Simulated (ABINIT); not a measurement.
Band structure of TaS₂ (P-3m1, 3 atoms in the cell).

```
TaS2
1.0
    3.35444     0.00000     0.00000
   -1.67722     2.90503     0.00000
    0.00000     0.00000     6.11617
Ta S
1 2
Direct
  0.00000   0.00000   0.00000
  0.66667   0.33333   0.75428
  0.33333   0.66667   0.24572
```

Method: PBE, norm-conserving pseudopotentials (PseudoDojo nc-sr-05 PBE standard) (plane waves; ABINIT).

Settings: pseudos = [Ta.upf, S.upf]; ecut = 29 Ha; ixc = 11; occopt = 3; tsmear = 0.136 eV; ngkpt = 9 9 5; nshiftk = 1; shiftk = 0 0 0; potentials = PseudoDojo nc-sr-05 PBE standard; kptopt = 1; nstep = 60; tolvrs1 = 1e-11; ndtset = 2.

The starting cell comes from a database of computed structures (which also holds hypothetical and non-ambient phases and stackings), without a prior relaxation at this level. Its lattice was rescaled by a random factor within 2.5 % of one. Spin-orbit coupling is off. Spin polarisation is off; with an odd number of electrons in the cell that forces a metal, and a magnetic state may lie lower.

Levels in eV from the Fermi level, bands 9 to 16:
```csv
point,9,10,11,12,13,14,15,16
Γ,-4.00,-1.58,-0.74,-0.74,0.12,0.12,0.19,4.01
M,-4.40,-3.94,-3.30,-2.12,-0.86,2.52,3.08,4.41
K,-5.35,-3.72,-3.72,-3.24,1.33,2.02,2.02,4.14
A,-3.98,-3.43,-0.83,-0.83,0.10,0.10,1.07,4.29
L,-4.34,-4.03,-2.37,-1.92,-1.22,2.52,3.07,4.45
H,-5.40,-3.67,-3.54,-3.54,1.38,1.46,1.46,4.95
```

Bands cross the Fermi level along this path, so the cell is metallic at this level. This is the undistorted 1T structure: at low temperature 1T-TaS₂ forms a charge-density-wave superstructure and becomes insulating, which a three-atom cell can't show.
